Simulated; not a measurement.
Consider this model of liquid or glassy (it is in mid-quench) selenium (Se₇₂). The frame is taken from the quench, at a set temperature of 580 K (mean kinetic temperature of the ramp that ends there 610 K), run with the CHGNet potential and a short-range wall. The volume is set by the preparation, not predicted. It is a model cell: composition and starting density were chosen by hand, and all elements were melted together. Levels lie close to the Fermi energy in this frame, and no moments were tried. The stretch lasted under a few ps.

```
CELL_PARAMETERS angstrom
     13.04931     0.00000     0.00000
      0.00000    13.04931     0.00000
      0.00000     0.00000    13.04931
ATOMIC_POSITIONS crystal
  Se 0.75209 0.59931 0.54733
  Se 0.25496 0.01995 0.49680
  Se 0.49174 0.25949 0.03142
  Se 0.75544 0.67015 0.76822
  Se 0.57224 0.21625 0.18518
  Se 0.16932 0.35131 0.62143
  Se 0.96701 0.85345 0.08019
  Se 0.76819 0.24738 0.04170
  Se 0.41407 0.35098 0.30877
  Se 0.54688 0.72611 0.05327
  Se 0.89213 0.38684 0.45476
  Se 0.01205 0.14295 0.95008
  Se 0.64299 0.74730 0.55993
  Se 0.83470 0.01826 0.33336
  Se 0.60604 0.77651 0.74640
  Se 0.27288 0.40872 0.84173
  Se 0.28854 0.66987 0.44574
  Se 0.48395 0.77412 0.30545
  Se 0.11302 0.72669 0.86718
  Se 0.36776 0.86024 0.69234
  Se 0.69731 0.36398 0.85478
  Se 0.58138 0.89622 0.39227
  Se 0.04853 0.73806 0.69428
  Se 0.58383 0.58204 0.29865
  Se 0.19092 0.22837 0.25551
  Se 0.97678 0.41377 0.28822
  Se 0.98666 0.82349 0.32054
  Se 0.76256 0.67000 0.94628
  Se 0.60273 0.35048 0.52364
  Se 0.26395 0.21457 0.69076
  Se 0.87693 0.79438 0.85033
  Se 0.05741 0.56343 0.63857
  Se 0.28303 0.54903 0.94647
  Se 0.84311 0.42846 0.16987
  Se 0.85341 0.08516 0.02463
  Se 0.86833 0.39735 0.82418
  Se 0.10884 0.96888 0.31856
  Se 0.09167 0.55887 0.92426
  Se 0.36123 0.49478 0.19430
  Se 0.21836 0.94735 0.69739
  Se 0.97892 0.54431 0.48123
  Se 0.37571 0.52103 0.44818
  Se 0.42832 0.79764 0.94088
  Se 0.30445 0.02128 0.94534
  Se 0.74856 0.17818 0.34609
  Se 0.57672 0.47533 0.64769
  Se 0.42880 0.11074 0.82856
  Se 0.36158 0.31424 0.56352
  Se 0.09321 0.31744 0.83166
  Se 0.86418 0.03377 0.55949
  Se 0.56572 0.60629 0.91070
  Se 0.82842 0.27838 0.67929
  Se 0.17349 0.65253 0.31362
  Se 0.17777 0.83284 0.20678
  Se 0.52282 0.40142 0.17156
  Se 0.59422 0.14725 0.90462
  Se 0.36315 0.93865 0.35711
  Se 0.75234 0.61535 0.36531
  Se 0.65673 0.24954 0.69805
  Se 0.47507 0.98484 0.98640
  Se 0.49454 0.05888 0.37417
  Se 0.94587 0.15606 0.35353
  Se 0.39408 0.02883 0.61702
  Se 0.77467 0.80180 0.07504
  Se 0.04370 0.90554 0.47418
  Se 0.26835 0.14398 0.10073
  Se 0.94777 0.26442 0.08251
  Se 0.95262 0.68780 0.12611
  Se 0.40063 0.50476 0.64454
  Se 0.72634 0.92451 0.61856
  Se 0.17141 0.30497 0.10303
  Se 0.81461 0.03002 0.73182
```

Method: PBE-D3(BJ), scalar-relativistic without spin-orbit coupling, PAW (unnamed code default set, large-core Se) (plane waves to 420 eV). Sampling: one k-point at (1/4, 1/4, 1/4); Fermi-Dirac width 0.05 eV; no spin polarisation. One k-point is coarse where levels lie close to the Fermi energy, as here: forces can move by some tenths of an eV/Å on a denser mesh.

### Question
What static pressure (without the ions' kinetic part) does the frame have on this sampling and cutoff?

### Answer
1.79 GPa

### Question
What forces act on the atoms?

### Answer

```csv
atom,Fx,Fy,Fz
Se1,0.33,0.28,0.29
Se2,0.29,0.14,-0.78
Se3,0.05,0.05,-0.61
Se4,0.78,-0.22,-1.86
Se5,1.13,-1.53,-0.01
Se6,0.27,0.05,-0.10
Se7,-0.12,1.07,-0.55
Se8,-0.41,-0.08,0.00
Se9,-0.48,0.16,0.07
Se10,-0.26,-0.56,0.11
Se11,-0.32,-0.97,0.00
Se12,0.06,0.18,-0.08
Se13,-0.99,-0.50,-0.84
Se14,-0.53,-1.13,-0.26
Se15,-0.60,-0.14,-0.24
Se16,0.46,-1.18,-0.69
Se17,-0.76,1.48,0.27
Se18,0.30,-0.35,-0.06
Se19,0.24,0.44,0.09
Se20,1.12,-0.61,-0.22
Se21,-0.67,0.62,1.76
Se22,1.71,-0.51,0.13
Se23,-0.11,0.64,-0.16
Se24,0.78,0.24,-0.02
Se25,0.04,-0.19,2.03
Se26,-0.43,0.06,0.14
Se27,-1.47,-0.43,-0.22
Se28,0.63,-0.49,0.80
Se29,-0.16,-0.60,0.01
Se30,0.05,-0.20,-0.05
Se31,0.04,-0.24,-0.16
Se32,0.55,-0.42,0.56
Se33,-0.48,0.20,0.52
Se34,0.37,0.35,0.35
Se35,-0.74,-1.91,-0.77
Se36,0.02,0.38,-0.18
Se37,0.56,0.82,-0.62
Se38,0.18,0.64,0.30
Se39,-0.77,0.51,0.28
Se40,-2.52,-0.07,1.13
Se41,0.57,0.76,-0.67
Se42,1.07,-1.05,0.16
Se43,0.00,0.87,0.45
Se44,-0.58,0.30,-0.21
Se45,-0.08,0.57,0.13
Se46,-0.46,0.91,0.18
Se47,-0.16,1.12,-1.34
Se48,-0.58,-0.90,-0.36
Se49,0.24,0.01,0.42
Se50,0.21,0.41,-0.72
Se51,-0.40,-0.62,0.96
Se52,1.30,-0.57,-1.22
Se53,-0.29,0.20,-0.20
Se54,0.94,-0.39,-0.61
Se55,0.48,0.78,0.18
Se56,0.30,0.47,0.04
Se57,-1.88,0.71,-0.45
Se58,-0.81,0.16,-0.77
Se59,0.15,-0.33,-0.79
Se60,0.39,-2.20,1.14
Se61,0.17,0.66,0.08
Se62,0.28,0.50,-0.23
Se63,1.16,0.22,-0.40
Se64,-0.59,1.01,1.11
Se65,-0.31,-0.27,1.16
Se66,-0.37,-0.54,-0.12
Se67,0.99,1.52,-0.03
Se68,0.30,-1.56,0.86
Se69,-0.19,0.56,0.31
Se70,-0.22,-0.63,-0.15
Se71,-0.34,0.56,-1.18
Se72,0.57,0.78,1.84
```
(forces in eV/Å)
